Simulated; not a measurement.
Start from Na$_{2}$S in the anti-fluorite structure (space group Fm-3m, No. 225; a = 6.501 Å). Axes: x, y, z lie along the cube axes.

Method: PBEsol, spin-orbit coupling left out.

One thing is altered: uniaxial strain ε_zz = +1.00 %, all other strain components held at zero, atoms relaxed at fixed cell.

Q: Predict the stress tensor and what it implies for the stiffness.

A: Stress of the strained cell less that of the base (GPa, compression positive):
```
  -0.16    0.00    0.00
   0.00   -0.16    0.00
   0.00    0.00   -0.55
```

Then −Δσ_ii/ε with ε = 0.0100 gives relaxed-ion elastic constants: C33 ≈ 55 GPa.

No phonon test of stability was made.
